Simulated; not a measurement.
The reference is AlP in the zinc blende structure (space group F-43m, No. 216; a = 5.4786 Å). Axes: x, y, z lie along the cube axes.

The values are results of r2SCAN, spin-orbit coupling left out, not measurements.

Strains are applied to the cell and any free atomic positions relax; under biaxial strain the out-of-plane vector relaxes too; under stress the whole cell relaxes.

One change was made to it. Results:

The hole mass amounts to 0.22 mₑ along x, 0.53 mₑ across (at Γ); the band gap drops by 0.11 eV (1.93 eV → 1.82 eV); the energy increases by 0.7 meV/atom.

Problem. Name the change that was made.
A) biaxial strain +0.44 %, plane normal [001], relaxed out of plane
B) uniaxial stress, 1 GPa compression along x
C) uniaxial strain ε_xx = −0.62 %

Solution. B, uniaxial stress, 1 GPa compression along x. For comparison, the band gap in the other runs: biaxial strain +0.44 %, plane normal [001], relaxed out of plane gives 1.87 eV; uniaxial strain ε_xx = −0.62 % gives 1.87 eV.

Effective masses come from finite differences of ±0.01 Å⁻¹. Stability under load was not tested beyond the relaxation.
